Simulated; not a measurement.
**Point defects in LiBr**

Take a 16-atom supercell of LiBr in the rock salt structure (space group Fm-3m, No. 225) at its relaxed geometry as the base.

```
CELL_PARAMETERS angstrom
      0.00000     5.51108     5.51108
      5.51108     0.00000     5.51108
      5.51108     5.51108     0.00000
ATOMIC_POSITIONS crystal
  Br 0.00000 0.00000 0.00000
  Br 0.00000 0.00000 0.50000
  Br 0.00000 0.50000 0.00000
  Br 0.00000 0.50000 0.50000
  Br 0.50000 0.00000 0.00000
  Br 0.50000 0.00000 0.50000
  Br 0.50000 0.50000 0.00000
  Br 0.50000 0.50000 0.50000
  Li 0.25000 0.25000 0.25000
  Li 0.25000 0.25000 0.75000
  Li 0.25000 0.75000 0.25000
  Li 0.25000 0.75000 0.75000
  Li 0.75000 0.25000 0.25000
  Li 0.75000 0.25000 0.75000
  Li 0.75000 0.75000 0.25000
  Li 0.75000 0.75000 0.75000
```

One neutral defect a cell, atoms relaxed at fixed cell.

Levels (PAW): PBE (420 eV, scalar-relativistic without spin-orbit coupling); r2SCAN (500 eV, without spin-orbit coupling).

The base cell above is that of PBE; each level relaxes its own structures.

| case | pressure, PBE | pressure, r2SCAN |
|---|---|---|
| Li vacancy | -0.3 GPa | -0.4 GPa |
| Br interstitial (started 2.15 Å from the nearest host atom with PBE, 2.14 Å with r2SCAN) | 6.5 GPa | 6.7 GPa |
| Br on a Li site (antisite) | 3.2 GPa | 3.6 GPa |

The two levels differ by at most about 0.4 GPa. They put the cases in the same order. The Br interstitial relaxed to clearly different atomic arrangements at the two levels, so its difference in pressure is not that of the functional alone.

LiBr itself is non-magnetic, but its defects can carry unpaired spins, and other arrangements of these were not ruled out. In so small a cell the defect repeats every few ångströms: this is an ordered compound, not a dilute defect. The mesh was chosen for an insulator and is coarse for the gapless case. Starting moments died away, wholly or in part, for the Br interstitial; another magnetic solution may exist.
